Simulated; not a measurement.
## A series of runs on LiTaO3 (R3c, 10 atoms in the cell)

```xyz
10
Lattice="2.5670 1.4820 4.6054 -2.5670 1.4820 4.6054 0.0000 -2.9641 4.6054" Properties=species:S:1:pos:R:3 pbc="T T T"
Li     0.0000     0.0000     9.9032
Li     0.0000     0.0000     2.9951
Ta     0.0000     0.0000     0.0075
Ta     0.0000     0.0000     6.9157
O      1.0007     1.3260     5.9617
O     -1.6487     0.2037     5.9617
O      0.6480    -1.5296     5.9617
O     -0.6480     1.4345     8.2644
O      1.5663    -0.1561     8.2644
O     -0.9183    -1.2784     8.2644
```

Base run A: PBEsol, PAW files made with PBE, self-consistent single point.

Its settings: basis.ecutwfc = 420 eV; kpoints.mp_grid.grid = 8 8 8; kpoints.mp_grid.shift = 0.5 0.5 0.5; hamiltonian.xc = pbesol; hamiltonian.pseudopotentials = {kind: paw} (the program's default PAW files); scf.occupations.method = fixed.

The starting cell comes from a database of computed structures (which also holds hypothetical and non-ambient phases and stackings), without a prior relaxation at this level. Spin-orbit coupling is off in runs A and C and on in B and D. The program's pressure includes its estimate of the finite-basis (Pulay) stress. The shifted mesh does not hold Γ, so a gap read on it misses any band edge there.

Absolute energies have different zeros for different potentials, functionals, Hubbard and dispersion terms and are not compared across them.

Run A gave: pressure (GPa) -1.36; largest force (eV/Å) 0.109; gap on the mesh (eV) 3.869.

Runs:
- B: hamiltonian.pseudopotentials: {kind: paw} (the program's default PAW files) → {kind: paw_fr}; magnetization.noncollinear: default → true; magnetization.spin_orbit: default → true [PBEsol with spin-orbit coupling]
- C: hamiltonian.pseudopotentials: {kind: paw} (the program's default PAW files) → {kind: paw_fr}; magnetization.noncollinear: default → true; magnetization.spin_orbit: default → false
- D: hamiltonian.xc: pbesol → lda; hamiltonian.pseudopotentials: {kind: paw} (the program's default PAW files) → {kind: paw_fr}; magnetization.noncollinear: default → true; magnetization.spin_orbit: default → true [LDA (PW92) with spin-orbit coupling]

Task: What does run B change against A?

Result: The pressure goes from -1.36 to -1.59 GPa, the largest force goes from 0.109 to 0.119 eV/Å and the gap on the mesh goes from 3.869 to 3.739 eV.

```json
[
 {"run": "A", "pressure (GPa)": "-1.36", "largest force (eV/Å)": "0.109", "gap on the mesh (eV)": "3.869"},
 {"run": "B", "pressure (GPa)": "-1.59", "largest force (eV/Å)": "0.119", "gap on the mesh (eV)": "3.739"},
 {"run": "C", "pressure (GPa)": "-1.36", "largest force (eV/Å)": "0.109", "gap on the mesh (eV)": "3.869"},
 {"run": "D", "pressure (GPa)": "-7.03", "largest force (eV/Å)": "0.229", "gap on the mesh (eV)": "3.679"}
]
```

Keys are those of the program.
